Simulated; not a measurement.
Levels about the gap of amorphous Hf$_{18}$O$_{41}$Nb$_{2}$ (61 atoms in a cell of 793 Å³, 8.49 g/cm³; zone centre alone, so wide bands show as single levels with stretches between that a denser mesh fills), at the geometry that PBE relaxed, where it gives 1.5 GPa on a denser mesh. The participation number counts the atoms over which a state spreads; weights are charges in smoothed Voronoi cells. The levels come from a single point, so bond lengths are those of that geometry. Method of the levels: PBE, scalar-relativistic without spin-orbit coupling. Sampling: the zone centre alone; Fermi-Dirac width 0.02 eV; no spin polarisation. At PBE the levels at both edges of the gap are localised (the filled one on O, the empty one mostly on the Nb dopant), and the lowest spread-out empty level lies 3.9 eV above the highest filled level, itself localised, at the zone centre.

It comes from a melt-quench run on a machine-learned potential (CHGNet), relaxed afterwards by DFT. O atoms were pushed apart under 1.9 Å during the dynamics, to hinder bonds among them. The hot cell was to be widened wherever its pressure passed 15 GPa, and brought back towards the set density. It is the lowest in DFT energy of 2 quenches. It is a model cell: composition and starting density were chosen by hand, and all elements were melted together. No dispersion term was used. Its density started from a set value of 8.49 and ended at 8.49 g/cm³. The simulated quench (nominally 300 K/ps over its main leg) is rapid and tends to freeze in more defects than a deposited or slowly cooled glass has. One small periodic cell is one sample of the glass; other quenches scatter about these values. The volume was held where the preparation left it and the shape relaxed, at a PBE pressure of 1.5 GPa. Stress components on the final sampling reach 1.6 GPa.

```json
[
 {"E - E(highest filled), eV": "-0.85", "filling": "filled", "participation number": "15.0", "largest on": "O, 3 neighbours", "weight O": "0.95", "weight Nb": "0.01", "weight Hf": "0.04"},
 {"E - E(highest filled), eV": "-0.83", "filling": "filled", "participation number": "8.3", "largest on": "O, 2 neighbours", "weight O": "0.94", "weight Nb": "0.00", "weight Hf": "0.06"},
 {"E - E(highest filled), eV": "-0.72", "filling": "filled", "participation number": "10.3", "largest on": "O, 3 neighbours", "weight O": "0.95", "weight Nb": "0.01", "weight Hf": "0.05"},
 {"E - E(highest filled), eV": "-0.62", "filling": "filled", "participation number": "8.1", "largest on": "O, 2 neighbours", "weight O": "0.95", "weight Nb": "0.00", "weight Hf": "0.05"},
 {"E - E(highest filled), eV": "-0.57", "filling": "filled", "participation number": "15.1", "largest on": "O, 2 neighbours", "weight O": "0.96", "weight Nb": "0.00", "weight Hf": "0.04"},
 {"E - E(highest filled), eV": "-0.54", "filling": "filled", "participation number": "10.4", "largest on": "O, 3 neighbours", "weight O": "0.95", "weight Nb": "0.00", "weight Hf": "0.04"},
 {"E - E(highest filled), eV": "0.00", "filling": "filled", "participation number": "5.1", "largest on": "O, 4 neighbours", "weight O": "0.95", "weight Nb": "0.00", "weight Hf": "0.05"},
 {"E - E(highest filled), eV": "2.74", "filling": "empty", "participation number": "5.2", "largest on": "Nb, 6 neighbours", "weight O": "0.34", "weight Nb": "0.55", "weight Hf": "0.10"},
 {"E - E(highest filled), eV": "2.75", "filling": "empty", "participation number": "5.1", "largest on": "Nb, 6 neighbours", "weight O": "0.33", "weight Nb": "0.55", "weight Hf": "0.12"},
 {"E - E(highest filled), eV": "3.27", "filling": "empty", "participation number": "5.3", "largest on": "Nb, 6 neighbours", "weight O": "0.35", "weight Nb": "0.51", "weight Hf": "0.14"},
 {"E - E(highest filled), eV": "3.34", "filling": "empty", "participation number": "7.8", "largest on": "Nb, 6 neighbours", "weight O": "0.37", "weight Nb": "0.48", "weight Hf": "0.15"},
 {"E - E(highest filled), eV": "3.39", "filling": "empty", "participation number": "4.3", "largest on": "Nb, 6 neighbours", "weight O": "0.36", "weight Nb": "0.56", "weight Hf": "0.09"},
 {"E - E(highest filled), eV": "3.52", "filling": "empty", "participation number": "7.5", "largest on": "Nb, 6 neighbours", "weight O": "0.38", "weight Nb": "0.48", "weight Hf": "0.14"},
 {"E - E(highest filled), eV": "3.92", "filling": "empty", "participation number": "25.2", "largest on": "Hf, 6 neighbours", "weight O": "0.42", "weight Nb": "0.06", "weight Hf": "0.52"}
]
```

Most localised among these is the empty level at +3.39 eV, on a Nb atom, which has 6 neighbours (O 1.90 Å, O 1.98 Å, O 2.01 Å, O 2.03 Å, O 2.05 Å, O 2.06 Å).
